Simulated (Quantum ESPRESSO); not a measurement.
## Input and output of a self-consistent single point for NbPd₃ (I4/mmm, 4 atoms in the cell) (Quantum ESPRESSO)

Method of the run: PBEsol, GBRV 1.5 ultrasoft (PBESOL) pseudopotentials (plane waves; Quantum ESPRESSO 7.5).

Input as run:

```fortran
&CONTROL
  calculation = 'scf'
  prefix = 'nbpd3'
  outdir = './work'
  pseudo_dir = './'
  tprnfor = .true.
  tstress = .true.
/
&SYSTEM
  ibrav = 7
  celldm(1) = 7.401187956
  celldm(3) = 2.05182635694
  nat = 4
  ntyp = 2
  ecutwfc = 40
  ecutrho = 320
  occupations = 'smearing'
  smearing = 'cold'
  degauss = 0.0036749
/
&ELECTRONS
  conv_thr = 1e-10
  mixing_beta = 0.7
/
ATOMIC_SPECIES
Nb    92.9064  nb_pbesol_v1.uspp.F.UPF
Pd   106.4200  pd_pbesol_v1.4.uspp.F.UPF
ATOMIC_POSITIONS {angstrom}
Nb    0.000000000    0.000000000    0.000000000
Pd    0.000000000    0.000000000    4.018030000
Pd   -1.958270000    0.000000000    2.009015000
Pd    0.000000000    1.958270000    2.009015000
K_POINTS {automatic}
9 9 9  0 0 0
```

Output, abridged:

```
     G-vector sticks info
     --------------------
     sticks:   dense  smooth     PW     G-vecs:    dense   smooth      PW
     Sum        1593     791    251                40123    14179    2501

     bravais-lattice index     =            7
     lattice parameter (alat)  =       7.4012  a.u.
     unit-cell volume          =     415.9249 (a.u.)^3
     number of atoms/cell      =            4
     number of atomic types    =            2
     number of electrons       =        61.00
     number of Kohn-Sham states=           37
     kinetic-energy cutoff     =      40.0000  Ry
     charge density cutoff     =     320.0000  Ry
     scf convergence threshold =      1.0E-10
     mixing beta               =       0.7000
     number of iterations used =            8  plain     mixing
     Exchange-correlation= SLA  PW   PSX  PSC
                           (   1   4  10   8   0   0   0)

     crystal axes: (cart. coord. in units of alat)
               a(1) = (   0.500000  -0.500000   1.025913 )
               a(2) = (   0.500000   0.500000   1.025913 )
               a(3) = (  -0.500000  -0.500000   1.025913 )

     reciprocal axes: (cart. coord. in units 2 pi/alat)
               b(1) = (  1.000000 -1.000000  0.000000 )
               b(2) = (  0.000000  1.000000  0.487371 )
               b(3) = ( -1.000000  0.000000  0.487371 )

     ./nb_pbesol_v1.uspp.F.UPF
     Pseudo is Ultrasoft + core correction, Zval = 13.0
     Using radial grid of  887 points,  6 beta functions with:
     Q(r) pseudized with  6 coefficients,  rinner =    1.000   1.000   1.000
                                                       1.000   1.000

     ./pd_pbesol_v1.4.uspp.F.UPF
     Pseudo is Ultrasoft + core correction, Zval = 16.0
     Using radial grid of  887 points,  6 beta functions with:
     Q(r) pseudized with  8 coefficients,  rinner =    1.130   1.130   1.130
                                                       1.130   1.130

     atomic species   valence    mass     pseudopotential
     Nb               13.00    92.90640     Nb( 1.00)
     Pd               16.00   106.42000     Pd( 1.00)

     16 Sym. Ops., with inversion, found

   Cartesian axes

     site n.     atom                  positions (alat units)
         1        Nb     tau(   1) = (   0.0000000   0.0000000   0.0000000  )
         2        Pd     tau(   2) = (   0.0000000   0.0000000   1.0259132  )
         3        Pd     tau(   3) = (  -0.5000000   0.0000000   0.5129566  )
         4        Pd     tau(   4) = (   0.0000000   0.5000000   0.5129566  )

     number of k points=    75  Marzari-Vanderbilt smearing, width (Ry)=  0.0037
                       cart. coord. in units 2pi/alat
        k(    1) = (   0.0000000   0.0000000   0.0000000), wk =   0.0027435
        k(    2) = (  -0.1111111   0.0000000   0.0541523), wk =   0.0219479
        k(    3) = (  -0.2222222   0.0000000   0.1083046), wk =   0.0219479
   [... 72 lines left out ...]

     Dense  grid:    40123 G-vectors     FFT dimensions: (  54,  54,  54)

     Smooth grid:    14179 G-vectors     FFT dimensions: (  40,  40,  40)

     Initial potential from superposition of free atoms

     starting charge      59.4975, renormalised to      61.0000

     negative rho (up, down):  2.239E-01 0.000E+00

     Self-consistent Calculation

     iteration #  1     ecut=    40.00 Ry     beta= 0.70
     Davidson diagonalization with overlap
     ethr =  1.00E-02,  avg # of iterations =  2.0

     negative rho (up, down):  2.227E-01 0.000E+00

     total energy              =    -710.61997576 Ry
     estimated scf accuracy    <       5.76368924 Ry

     iteration #  2     ecut=    40.00 Ry     beta= 0.70
     Davidson diagonalization with overlap
     ethr =  9.45E-03,  avg # of iterations =  2.2

     negative rho (up, down):  2.286E-01 0.000E+00

     total energy              =    -712.45561785 Ry
     estimated scf accuracy    <      14.98021006 Ry

     iteration #  3     ecut=    40.00 Ry     beta= 0.70
     Davidson diagonalization with overlap
     ethr =  9.45E-03,  avg # of iterations =  2.1

     negative rho (up, down):  2.296E-01 0.000E+00

     total energy              =    -713.75190665 Ry
     estimated scf accuracy    <       0.55535535 Ry

   [... 10 blocks of this kind left out ...]

     iteration # 14     ecut=    40.00 Ry     beta= 0.70
     Davidson diagonalization with overlap
     ethr =  1.10E-10,  avg # of iterations =  1.5

     negative rho (up, down):  2.302E-01 0.000E+00

     total energy              =    -713.98144813 Ry
     estimated scf accuracy    <          1.2E-10 Ry

     iteration # 15     ecut=    40.00 Ry     beta= 0.70
     Davidson diagonalization with overlap
     ethr =  2.03E-13,  avg # of iterations =  4.2

     negative rho (up, down):  2.302E-01 0.000E+00

     End of self-consistent calculation

          k = 0.0000 0.0000 0.0000 (  1791 PWs)   bands (ev):

   -36.4299 -31.2992 -31.2556 -31.2556 -31.2368 -31.2368 -31.2153 -31.0616
   -31.0616 -30.9514 -12.4704 -12.4704 -12.4538  11.6364  13.3847  13.7260
    14.4246  14.4296  15.3363  15.3363  15.5898  15.5898  15.9168  16.5556
    16.5556  17.0645  17.2722  17.8199  18.8946  19.9146  20.3487  20.5667
    20.5667  21.7677  22.1120  27.5535  27.5535

          k =-0.1111 0.0000 0.0542 (  1791 PWs)   bands (ev):

   -36.4302 -31.2959 -31.2603 -31.2566 -31.2417 -31.2307 -31.2006 -31.0686
   -31.0667 -30.9530 -12.4759 -12.4711 -12.4543  11.8311  13.5086  13.8338
    14.4544  14.4772  15.1243  15.1427  15.7304  15.7535  15.9629  16.5575
    16.5643  17.1692  17.2770  17.7572  18.7385  19.6139  19.9941  20.2211
    20.5967  21.7495  22.5555  26.3335  27.1528

   [... 73 blocks of this kind left out ...]

     the Fermi energy is    19.2568 ev

!    total energy              =    -713.98144813 Ry
     estimated scf accuracy    <          6.0E-11 Ry
     smearing contrib. (-TS)   =      -0.00001894 Ry
     internal energy E=F+TS    =    -713.98142920 Ry

     The total energy is F=E-TS. E is the sum of the following terms:
     one-electron contribution =    -153.72562452 Ry
     hartree contribution      =     124.84221746 Ry
     xc contribution           =    -111.66095723 Ry
     ewald contribution        =    -573.43706491 Ry

     convergence has been achieved in  15 iterations

     negative rho (up, down):  2.302E-01 0.000E+00

     Forces acting on atoms (cartesian axes, Ry/au):

     atom    1 type  1   force =     0.00000000    0.00000000    0.00000000
   [... zero for the other atoms too ...]

     Total force =     0.000000     Total SCF correction =     0.000000

     negative rho (up, down):  2.302E-01 0.000E+00
          total   stress  (Ry/bohr**3)                   (kbar)     P=      -58.03
  -0.00039934  -0.00000000   0.00000000          -58.75       -0.00        0.00
  -0.00000000  -0.00039934  -0.00000000           -0.00      -58.75       -0.00
  -0.00000000  -0.00000000  -0.00038470           -0.00       -0.00      -56.59

   JOB DONE.
```

The run converged in 15 iterations.

The starting cell comes from a database of computed structures (which also holds hypothetical and non-ambient phases and stackings), without a prior relaxation at this level. Spin polarisation is off. With a pressure of about -6 GPa the cell is away from its equilibrium volume at this level.

Cost on one core of a shared machine: roughly 3 min.
